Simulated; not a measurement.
# Unnamed-code run on C (P3m1, 4 atoms in the cell): self-consistent single point

Method: PBEsol, default PAW files made with PBE (plane waves; the unnamed code).

This input was run:

Unnamed-code input:
```yaml
crystal:
  lattice:
    - [1.23369000, -2.13681400, 0.00000000]
    - [1.23369000, 2.13681400, 0.00000000]
    - [0.00000000, 0.00000000, 6.73013000]
  atoms:
    - { symbol: C, position_ang: [0.00000000, 0.00000000, 1.73253064] }
    - { symbol: C, position_ang: [0.00000000, 0.00000000, 5.04759750] }
    - { symbol: C, position_ang: [1.23369000, 0.71227276, 1.68253250] }
    - { symbol: C, position_ang: [1.23369000, -0.71227276, 5.04759750] }
basis:
  ecutwfc: 420.0
kpoints:
  mp_grid:
    grid: [15, 15, 5]
hamiltonian:
  xc: pbesol
  pseudopotentials:
    kind: paw
scf:
  occupations:
    method: gaussian
    width: 0.1
output:
  forces: true
  eigenvalues: true
  stress: true
```

Output, abridged:

```
WARN the atoms were moved onto the symmetric positions of the space group found under crystal.symmetry.tolerance 1.0e-5 (fractional …
WARN dft: RAYON_NUM_THREADS=1 ignored (pool sized by the plan → 1); use --threads N
Pseudopotentials: kind: paw
Pseudopotential: C, paw, valence charge 4
Crystal: 4 atoms, lattice volume = 35.483 Å³
Basis set: ecut = 420 eV, 665 PW (Γ), exchange–correlation on 36×36×90 points (8 copies of the dense FFT grid, shifted against one another)
Bands: 12, of which v1, the nominal top of the filled ones, is band 8 counted from 1 (7 counted from 0)
Symmetry: 6 space group operations
Space group: P3m1 (ITA 156), of the structure as read, at distance tolerance 3.3e-5 Å
k-points: 119 of 1125 (time reversal used)
PAW frozen core: C, regenerated for the run's functional, and the local potential with it
Initial density: superposition of atomic densities (neutral atoms: chi_scale 0, normalization atom), corrected by the library's trained network
Initial wavefunctions: pseudopotential atomic-orbital guess
Eigensolver: davidson
Functional: x = pbesol(κ = 0.804, μ = 0.12345679012345678), c = pbesol(β = 0.046)
SCF iter   1: F=—  HF=-986.727716 eV  |F-HF|=—  |Δ(HF+E_count)|=         —  Δρ=3.48e-3  dr2=2.72e-3  ethr=1.77e-3  ⟨swp⟩=5.3  Hψ=7609  notcnv=0
all-band conjugate gradients solve this SCF's bands
preconditioner: auto → none
SCF iter   2: F=—  HF=-986.728087 eV  |F-HF|=—  |Δ(HF+E_count)|=   3.71e-4  Δρ=1.99e-3  dr2=1.03e-3  ethr=1.70e-5  ⟨swp⟩=2.1  Hψ=3006  notcnv=0
SCF iter   3: F=—  HF=-986.728180 eV  |F-HF|=—  |Δ(HF+E_count)|=   9.36e-5  Δρ=2.23e-4  dr2=1.92e-5  ethr=6.43e-6  ⟨swp⟩=3.0  Hψ=2436  notcnv=0
SCF iter   4: F=—  HF=-986.728184 eV  |F-HF|=—  |Δ(HF+E_count)|=   3.65e-6  Δρ=1.18e-4  dr2=2.18e-5  ethr=1.20e-7  ⟨swp⟩=2.8  Hψ=2826  notcnv=0
SCF iter   5: F=—  HF=-986.728179 eV  |F-HF|=—  |Δ(HF+E_count)|=   5.19e-6  Δρ=3.85e-5  dr2=1.75e-6  ethr=1.20e-7  ⟨swp⟩=2.1  Hψ=1964  notcnv=0
SCF iter   6: F=-986.728178 eV  HF=-986.728178 eV  |F-HF|=1.91e-8  |Δ(HF+E_count)|=   4.60e-7  Δρ=9.32e-6  dr2=3.45e-8  ethr=6.25e-10  ⟨swp⟩=3.8  Hψ=6042  notcnv=0
SCF 1 converged in 6 iterations: F = -986.728178 eV  dr2 = 3.45e-8
SCF converged after 6 iterations
Free energy (F): -986.728178 eV
Harris-Foulkes:  -986.728178 eV  (|F-HF|=1.91e-8)
Internal energy: -986.727187 eV  (E = F + TS)
E sigma→0 (E₀):  -986.727683 eV
Entropy (-TS):   -0.000991 eV (-0.248 meV/atom)
Fermi energy:    6.831843 eV
--- Per-component energies (eV) ---
  E_band       = -35.946293
  E_kinetic    = 362.071984
  E_local      = -611.074054  (includes V_loc(G=0)·N_el)
  E_nonlocal   = 109.364409
  E_hartree    = 183.799162
  E_xc         = -190.103107
  E_vxc        = -236.270921  (∫ρ·V_xc dr)
  E_paw        = -381.783731  (= ΣΔE_a)
  E_vpaw       = -27.634629  (= ΣTr[D̂ρ^β])
  E_aug_tail   = 0.000032  (compensation charges beyond the density's cutoff)
  E_ewald      = -459.086283
  E_core_change = 0.084402  (= ΣΔE_core)
  E_smearing   = -0.000991  (= −TS)
  E_closure    = 0.000000  (closes the sum)
  Σ components = -986.728178   (vs F -986.728178, Δ=0.00e0)
--- Forces (eV/Å), atoms counted from 1 ---
  atom   1  C     -0.00000000     0.00000000    -0.83923610
  atom   2  C     -0.00000000    -0.00000000    -0.00212831
  atom   3  C     -0.00000000    -0.00000000     0.83024050
  atom   4  C      0.00000000     0.00000000     0.01108796
  max |Σ_I F_I| component: 3.60e-5 eV/Å
--- Stress (GPa, compression-positive) ---
       -4.396702       0.000000      -0.000000
        0.000000      -4.396702       0.000000
        0.000000       0.000000       1.055780
  P = ⅓ Tr σ = -2.5792 GPa (-25.792 kbar)
  The stress holds the Pulay correction. Without it, at fixed plane waves, as pw.x and ABINIT print it: P = -3.1291 GPa
--- Band table (eV; the first three rows and the last of 119) ---
  k-point 0: bands = ["-12.7448", "-12.4407", "-1.7061", "0.2911", "3.8630", "3.8630", "3.8949", "3.8949", "10.8542", "15.1347", "15.1347", "15.1849"]
  k-point 1: bands = ["-12.7176", "-12.4715", "-1.5453", "0.0580", "3.8640", "3.8640", "3.8941", "3.8941", "11.3396", "15.1396", "15.1396", "15.1803"]
  k-point 2: bands = ["-12.6454", "-12.5495", "-1.1035", "-0.4947", "3.8656", "3.8656", "3.8926", "3.8926", "12.6360", "14.4181", "15.1508", "15.1508"]
  k-point 118: bands = ["-5.6893", "-5.6586", "-5.6452", "-5.6276", "-3.7249", "-3.7024", "6.6142", "6.8452", "6.8466", "7.0518", "16.8153", "16.8386"]
```

The run converged in 6 iterations.

The starting cell has typed, rounded lattice constants, without a prior relaxation at this level. Its lattice was rescaled by up to half a per cent. One atom was moved a little off its site on purpose. The unnamed code's pressure includes its estimate of the finite-basis (Pulay) stress. Without the estimate this run gives -3.13 GPa.
